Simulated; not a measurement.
A. RbCl (rock salt, Fm-3m)
B. AgCl in the rock salt structure
C. ZnSe (zinc blende, F-43m)
D. SiO2 (rutile, P4_2/mnm)

Unless called populations, κ holds the coherence term between modes besides the Boltzmann populations.

Rank these crystals by direction-averaged lattice thermal conductivity at 300 K, highest first (the phonon Boltzmann equation with three-phonon and isotope scattering, PBEsol functional, plane-wave PAW).

D (81 W/(m K)), C (22 W/(m K)), A (2.4 W/(m K)), B (0.69 W/(m K))

 Spin-orbit coupling is not included.

The result is for a perfect infinite crystal and omits four-phonon processes.

The PAW data sets were generated under PBE and serve the other functionals too.
